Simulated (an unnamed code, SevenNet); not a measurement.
## TaN (P-62m, No. 189): properties by level of theory

```tsv
level (code)	lattice constant a (Å)	lattice parameter c (Å)
SevenNet-0	5.226	2.928
SevenNet-l3i5	5.236	2.925
LDA (unnamed code)	5.150	2.875
PBEsol (unnamed code)	5.181	2.895
r²SCAN+rVV10 (unnamed code)	5.191	2.903
```

The unnamed code's density-functional and Hartree–Fock values are scalar-relativistic unless marked +SOC, with PAW data made under PBE.

Computed values are for the static lattice.

The unnamed code is a quantum-chemistry and plane-wave program.
